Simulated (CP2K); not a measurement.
## A self-consistent single point of Rb3Cd (Fm-3m, 4 atoms in the cell) with CP2K

Method: LDA (Pade form), GPW, DZVP-MOLOPT-SR-GTH basis, GTH-PADE potentials (GTH_POTENTIALS) (CP2K).

This input was run:

```
&GLOBAL
  PROJECT bulk
  RUN_TYPE ENERGY_FORCE
  PRINT_LEVEL LOW
&END GLOBAL
&FORCE_EVAL
  METHOD Quickstep
  STRESS_TENSOR ANALYTICAL
  &DFT
    BASIS_SET_FILE_NAME BASIS_MOLOPT
    POTENTIAL_FILE_NAME GTH_POTENTIALS
    &QS
      METHOD GPW
      EPS_DEFAULT 1E-11
    &END QS
    &MGRID
      CUTOFF 500
      REL_CUTOFF 40
      NGRIDS 5
    &END MGRID
    &SCF
      SCF_GUESS ATOMIC
      EPS_SCF 1E-7
      MAX_SCF 100
      ADDED_MOS 7
      &DIAGONALIZATION
        ALGORITHM STANDARD
      &END DIAGONALIZATION
      &MIXING
        METHOD BROYDEN_MIXING
        ALPHA 0.3
        NBUFFER 8
        BETA 1
      &END MIXING
      &SMEAR ON
        METHOD FERMI_DIRAC
        ELECTRONIC_TEMPERATURE [K] 1578.21
      &END SMEAR
    &END SCF
    &KPOINTS
      SCHEME MONKHORST-PACK 4 4 4
    &END KPOINTS
    &XC
      &XC_FUNCTIONAL PADE
      &END XC_FUNCTIONAL
    &END XC
    &PRINT
      &MO
        EIGENVALUES T
        OCCUPATION_NUMBERS T
        NDIGITS 8
        FILENAME mo
        &EACH
          QS_SCF 0
        &END EACH
        ADD_LAST NUMERIC
      &END MO
      &MULLIKEN OFF
      &END MULLIKEN
    &END PRINT
  &END DFT
  &SUBSYS
    &CELL
      ABC 7.07248900 7.07248913 7.07248926
      ALPHA_BETA_GAMMA 59.99999521 59.99999655 59.99999592
      PERIODIC XYZ
    &END CELL
    &COORD
      SCALED
      Rb       0.25000000     0.25000000     0.25000000
      Rb       0.75000000     0.75000000     0.75000000
      Rb       0.50000000     0.50000000     0.50000000
      Cd       0.00000000     0.00000000     0.00000000
    &END COORD
    &KIND Rb
      BASIS_SET DZVP-MOLOPT-SR-GTH
      POTENTIAL GTH-PADE-q9
    &END KIND
    &KIND Cd
      BASIS_SET DZVP-MOLOPT-SR-GTH
      POTENTIAL GTH-PADE-q12
    &END KIND
  &END SUBSYS
  &PRINT
    &FORCES ON
    &END FORCES
    &STRESS_TENSOR ON
    &END STRESS_TENSOR
  &END PRINT
&END FORCE_EVAL
```

Output (repeated stretches shortened):

```
 GLOBAL| Method name                                                        CP2K
 GLOBAL| Project name                                                       bulk
 GLOBAL| Run type                                                   ENERGY_FORCE

 TOTAL NUMBERS AND MAXIMUM NUMBERS

  Total number of            - Atomic kinds:                                   2
                             - Atoms:                                          4
                             - Shell sets:                                     4
                             - Shells:                                        25
                             - Primitive Cartesian functions:                 26
                             - Cartesian basis functions:                     75
                             - Spherical basis functions:                     67

  Maximum angular momentum of- Orbital basis functions:                        3
                             - Local part of the GTH pseudopotential:          2
                             - Non-local part of the GTH pseudopotential:      4

 SCF PARAMETERS         Density guess:                                    ATOMIC
                        max_scf:                                             100
                        max_diis:                                              4
                        eps_scf:                                        1.00E-07
                        eps_diis:                                       1.00E-01
                        eps_eigval:                                     1.00E-05
                        level_shift [a.u.]:                             0.000000
                        added MOs                                         7    0
                        Mixing method:                            BROYDEN_MIXING
                                                charge density mixing in g-space
                        Smear method:                                FERMI_DIRAC
                        Electronic temperature [K]:                       1578.2
                        Electronic temperature [a.u.]:                  5.00E-03
                        Accuracy threshold:                             1.00E-10
                        No outer SCF

 Extrapolation method: initial_guess

 Number of electrons:                                                         39
 Number of occupied orbitals:                                                 20
 Number of molecular orbitals:                                                27

 Number of orbital functions:                                                 67
 Number of independent orbital functions:                                     67

 SCF WAVEFUNCTION OPTIMIZATION

  Step     Update method      Time    Convergence         Total energy    Change
     1 NoMix/Diag. 0.30E+00      -     0.61714145      -118.5215157687 -1.19E+02
     2 Broy./Diag. 0.30E+00      -     0.00982344      -118.9996114204 -4.78E-01
     3 Broy./Diag. 0.30E+00      -     0.02590552      -118.5777891952  4.22E-01
     4 Broy./Diag. 0.30E+00      -     0.02054986      -118.3686690139  2.09E-01
     5 Broy./Diag. 0.30E+00      -     0.00746210      -118.3748633618 -6.19E-03
     6 Broy./Diag. 0.30E+00      -     0.00365911      -118.3981661962 -2.33E-02
     7 Broy./Diag. 0.30E+00      -     0.00030432      -118.4027461137 -4.58E-03
   [... 3 lines left out ...]
    11 Broy./Diag. 0.30E+00      -     0.00000543      -118.4013732203 -7.55E-05
    12 Broy./Diag. 0.30E+00      -     0.00000693      -118.4014314025 -5.82E-05
    13 Broy./Diag. 0.30E+00      -     0.00000050      -118.4014323448 -9.42E-07
    14 Broy./Diag. 0.30E+00      -     0.00000072      -118.4014281609  4.18E-06
    15 Broy./Diag. 0.30E+00      -     0.00000006      -118.4014285661 -4.05E-07

  *** SCF run converged in    15 steps ***

  Electronic density on regular grids:        -38.9999999998        0.0000000002
  Core density on regular grids:               38.9999999995       -0.0000000005
  Total charge density on r-space grids:       -0.0000000003
  Total charge density g-space grids:          -0.0000000003

  Overlap energy of the core charge distribution:               0.00000000000000
  Self energy of the core charge distribution:               -213.75353405619168
  Core Hamiltonian energy:                                     54.36407226561104
  Hartree energy:                                              58.31580568603822
  Exchange-correlation energy:                                -17.32157988389956
  Electronic entropic energy:                                  -0.00619257731087
  Fermi energy:                                                 0.08009928946067

  Total energy:                                              -118.40142856606954
  Total energy (extrapolated to T->0):                       -118.39833227741411

 ENERGY| Total FORCE_EVAL ( QS ) energy [hartree]           -118.401429236232232

 FORCES| Atomic forces [hartree/bohr]
 FORCES|   Atom     x               y               z               |f|
 FORCES|      1  5.94922339E-05  3.43476445E-05  2.42868222E-05   7.28624478E-05
 FORCES|      2 -5.94921934E-05 -3.43477104E-05 -2.42867585E-05   7.28624246E-05
 FORCES|      3 -4.15208320E-11  7.71874804E-11  1.82210583E-10   2.02194419E-10
 FORCES|      4  9.59831428E-13 -1.11996167E-11 -2.45859617E-10   2.46116444E-10
 FORCES| Sum    -7.41407847E-14  7.10846950E-14  9.18416301E-14
 FORCES| Total atomic force                                       1.37785249E-13

 STRESS| Analytical stress tensor [bar]
 STRESS|                        x                   y                   z
 STRESS|      x       -7.75527140832E+03  -1.43094809022E+02  -1.01183276266E+02
 STRESS|      y       -1.43094809022E+02  -7.59003947941E+03  -5.84182610359E+01
 STRESS|      z       -1.01183276266E+02  -5.84182610359E+01  -7.54873354079E+03
 STRESS| 1/3 Trace                                            -7.63134814284E+03
```

The run converged in 15 iterations. In an ideal Fm-3m crystal, symmetry makes all forces and the off-diagonal stresses zero. The small ones printed here are artefacts of the even 4 4 4 Monkhorst-Pack mesh, which breaks the cubic symmetry in the primitive cell.

The starting cell comes from a database of computed structures (which also holds hypothetical and non-ambient phases and stackings), without a prior relaxation at this level. Values carry the incompleteness of an atom-centred basis.
